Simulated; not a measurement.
Consider BP in the zinc blende structure (space group F-43m, No. 216).

```yaml
crystal:
  lattice:
    - [0.00000, 2.27414, 2.27414]
    - [2.27414, 0.00000, 2.27414]
    - [2.27414, 2.27414, 0.00000]
  atoms:
    - { symbol: P, position: [0.75000, 0.75000, 0.75000] }
    - { symbol: B, position: [0.00000, 0.00000, 0.00000] }
```

Cartesian axes are those of the cell as printed.

Calculations: plane-wave PAW DFT at the PBE level (unnamed code 420 eV), no spin-orbit coupling, earlier PAW set.

The change: the cell is compressed by 0.44 % along x with no lateral relaxation, atoms relaxed at fixed cell.

### Question
Predict the stress tensor and what it implies for the stiffness.

### Answer
Stress of the strained cell less that of the base (GPa, compression positive):
```
   1.50    0.00    0.00
   0.00    0.33    0.00
   0.00    0.00    0.33
```

Then −Δσ_ii/ε with ε = -0.0044 gives relaxed-ion elastic constants: C11 ≈ 341 GPa, C12 ≈ 75 GPa and C13 ≈ 75 GPa.

Whether these cells are dynamically stable was not tested.
